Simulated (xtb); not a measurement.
xtb 6.7.1, GFN2-xTB: W(NH)(NtBu)(Cl)(Br) (CC(C)(C)[N]=[W](=[NH])([Cl])[Br]), 19 atoms. The geometry is a generated start, not checked to be a minimum at this level.

| Property | Result |
|---|---|
| method | GFN2-xTB |
| --acc | 1 (default) |
| --etemp (K) | 300 (default) |
| detailed input (--input) | none: ANC optimiser, Lindh (1995) Hessian, microcycle=20, maxdispl=1.0, hlow=0.01 (default) |
| basis functions | 64 |
| valence electrons | 56 |

```xyz
19

W     -2.2033     0.3453     0.9843
N     -2.9682    -0.8967    -0.0269
H     -3.2493    -1.6032    -0.7091
N     -0.4773     0.5697     0.6035
C      0.6789     0.1590    -0.0991
C      0.6503     0.8124    -1.4934
C      1.9611     0.5564     0.6495
C      0.5951    -1.3767    -0.2321
H      1.5022     0.4871    -2.0847
H     -0.2761     0.5344    -1.9982
H      0.6808     1.8957    -1.3935
H      2.8382     0.2389     0.0920
H      1.9962     1.6354     0.7802
H      1.9743     0.0874     1.6310
H      1.4456    -1.7728    -0.7802
H      0.5646    -1.8222     0.7638
H     -0.3313    -1.6297    -0.7534
Cl    -3.2098     2.3130     0.8341
Br    -2.1719    -0.5334     3.2323
```

Charge 0 and multiplicity 1 are set for this test and not shown to be the ground state.

The structure is relaxed from this start with --opt LEVEL for the levels crude, sloppy, loose, lax, normal, tight, vtight, extreme, once each. Up to the end of the extreme run atoms move by at most 0.88 Å along an axis.

### Question
Choose the cheapest level whose final energy lies within 5 meV of that of extreme.

### Answer
lax: 22 cycles against 44, ending 1.9 meV above.

```
level    cycles  energy above the extreme run (meV)  gradient norm (eV/Å)
-------  ------  ----------------------------------  --------------------
crude         1                                  34                  0.17
sloppy        1                                  34                  0.17
loose         1                                  34                  0.17
lax          22                                 1.9                 0.058
normal       29                                0.46                 0.028
tight        35                                0.14                0.0075
vtight       44                          under 0.01                0.0028
extreme      44                                   —                0.0028
```
